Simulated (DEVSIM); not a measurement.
Structure: Ti/Ta2O5/p-InP capacitor, at 300 K.

| layer (left to right) | material | thickness (nm) | Na (cm⁻³) |
|---|---|---|---|
| 1 | Ta2O5 | 11.0 | - |
| 2 | InP | 4000 | 1.2e15 |

Metal gate on the left, work function 4.33 eV. Fixed charge at the semiconductor interface 0 cm⁻² (in units of +e); no interface traps.

The device is made up for the run: typed textbook-type constants, with dimensions and the other settings drawn at random. Values at 300 K.

| parameter | Ta2O5 | InP |
|---|---|---|
| gap (eV) | 4.4 | 1.344 |
| affinity (eV) | 3.3 | 4.38 |
| permittivity | 24 | 12.5 |
| Nc (cm⁻³) | - | 5.7e17 |
| Nv (cm⁻³) | - | 1.1e19 |

DEVSIM, 1D Poisson equation in equilibrium, Boltzmann statistics, complete ionisation; no quantum confinement or tunnelling. Metal contacts follow the ideal Schottky-Mott rule: no Fermi-level pinning, no interface dipoles.

### Question
Tabulate band edges, carrier densities and field at -0.6 V on the gate.

### Answer
Energies count from the Fermi level of the right contact; mesh points crowd at the junctions.

```json
[
 {"x (μm)": "0.000", "Ec (eV)": "1.630", "Ev (eV)": "-2.770", "n (cm⁻³)": "< 1e2", "p (cm⁻³)": "< 1e2", "field (V/cm)": "7000"},
 {"x (μm)": "0.001326", "Ec (eV)": "1.631", "Ev (eV)": "-2.769", "n (cm⁻³)": "< 1e2", "p (cm⁻³)": "< 1e2", "field (V/cm)": "7000"},
 {"x (μm)": "0.003980", "Ec (eV)": "1.633", "Ev (eV)": "-2.767", "n (cm⁻³)": "< 1e2", "p (cm⁻³)": "< 1e2", "field (V/cm)": "7000"},
 {"x (μm)": "0.007672", "Ec (eV)": "1.635", "Ev (eV)": "-2.765", "n (cm⁻³)": "< 1e2", "p (cm⁻³)": "< 1e2", "field (V/cm)": "7000"},
 {"x (μm)": "0.01043", "Ec (eV)": "1.637", "Ev (eV)": "-2.763", "n (cm⁻³)": "< 1e2", "p (cm⁻³)": "< 1e2", "field (V/cm)": "7000"},
 {"x (μm)": "0.01152", "Ec (eV)": "0.558", "Ev (eV)": "-0.786", "n (cm⁻³)": "2.4e8", "p (cm⁻³)": "700000", "field (V/cm)": "13000"},
 {"x (μm)": "0.01377", "Ec (eV)": "0.561", "Ev (eV)": "-0.783", "n (cm⁻³)": "2.1e8", "p (cm⁻³)": "790000", "field (V/cm)": "13000"},
 {"x (μm)": "0.02146", "Ec (eV)": "0.572", "Ev (eV)": "-0.772", "n (cm⁻³)": "1.4e8", "p (cm⁻³)": "1200000", "field (V/cm)": "13000"},
 {"x (μm)": "0.03605", "Ec (eV)": "0.591", "Ev (eV)": "-0.753", "n (cm⁻³)": "6.7e7", "p (cm⁻³)": "2500000", "field (V/cm)": "13000"},
 {"x (μm)": "0.07098", "Ec (eV)": "0.636", "Ev (eV)": "-0.708", "n (cm⁻³)": "1.2e7", "p (cm⁻³)": "1.4e7", "field (V/cm)": "12000"},
 {"x (μm)": "0.1477", "Ec (eV)": "0.726", "Ev (eV)": "-0.618", "n (cm⁻³)": "360000", "p (cm⁻³)": "4.6e8", "field (V/cm)": "11000"},
 {"x (μm)": "0.4175", "Ec (eV)": "0.963", "Ev (eV)": "-0.381", "n (cm⁻³)": "< 1e2", "p (cm⁻³)": "4.4e12", "field (V/cm)": "6400"},
 {"x (μm)": "0.9292", "Ec (eV)": "1.103", "Ev (eV)": "-0.241", "n (cm⁻³)": "< 1e2", "p (cm⁻³)": "9.8e14", "field (V/cm)": "420"},
 {"x (μm)": "2.142", "Ec (eV)": "1.108", "Ev (eV)": "-0.236", "n (cm⁻³)": "< 1e2", "p (cm⁻³)": "1.2e15", "field (V/cm)": "≈ 0"},
 {"x (μm)": "3.380", "Ec (eV)": "1.108", "Ev (eV)": "-0.236", "n (cm⁻³)": "< 1e2", "p (cm⁻³)": "1.2e15", "field (V/cm)": "≈ 0"},
 {"x (μm)": "3.732", "Ec (eV)": "1.108", "Ev (eV)": "-0.236", "n (cm⁻³)": "< 1e2", "p (cm⁻³)": "1.2e15", "field (V/cm)": "≈ 0"},
 {"x (μm)": "3.892", "Ec (eV)": "1.108", "Ev (eV)": "-0.236", "n (cm⁻³)": "< 1e2", "p (cm⁻³)": "1.2e15", "field (V/cm)": "≈ 0"},
 {"x (μm)": "3.959", "Ec (eV)": "1.108", "Ev (eV)": "-0.236", "n (cm⁻³)": "< 1e2", "p (cm⁻³)": "1.2e15", "field (V/cm)": "≈ 0"},
 {"x (μm)": "3.994", "Ec (eV)": "1.108", "Ev (eV)": "-0.236", "n (cm⁻³)": "< 1e2", "p (cm⁻³)": "1.2e15", "field (V/cm)": "≈ 0"},
 {"x (μm)": "4.004", "Ec (eV)": "1.108", "Ev (eV)": "-0.236", "n (cm⁻³)": "< 1e2", "p (cm⁻³)": "1.2e15", "field (V/cm)": "≈ 0"},
 {"x (μm)": "4.009", "Ec (eV)": "1.108", "Ev (eV)": "-0.236", "n (cm⁻³)": "< 1e2", "p (cm⁻³)": "1.2e15", "field (V/cm)": "≈ 0"},
 {"x (μm)": "4.011", "Ec (eV)": "1.108", "Ev (eV)": "-0.236", "n (cm⁻³)": "< 1e2", "p (cm⁻³)": "1.2e15", "field (V/cm)": "≈ 0"}
]
```
